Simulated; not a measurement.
The complex Ti vacancy + N interstitial in hcp Ti (N started off centre in the vacancy and relaxed to 2.11 Å from the emptied site, into the neighbouring octahedral void) and its isolated parts, neutral cells.

Level of theory: PBE, PAW (plane waves to 420 eV). Cell and caveats: 48-site cell; 4×4×4 shifted k-points; no Hubbard U; not converged in cell size; the relaxation kept the symmetry of the starting site; flagged in the runs: for the complex and both parts, a host that isn't quite at rest in this cell.

```
defect                                             charge  E_f, elements as references (eV)
-------------------------------------------------  ------  --------------------------------
Ti vacancy                                              0                              2.10
N interstitial [started at void with 6Ti nearest]       0                             -3.78
```

Is the complex bound against its isolated parts, and by how much?

The complex has E_f = -1.16 eV: 2.10 + -3.78 − (-1.16) = -0.52 eV, not bound.
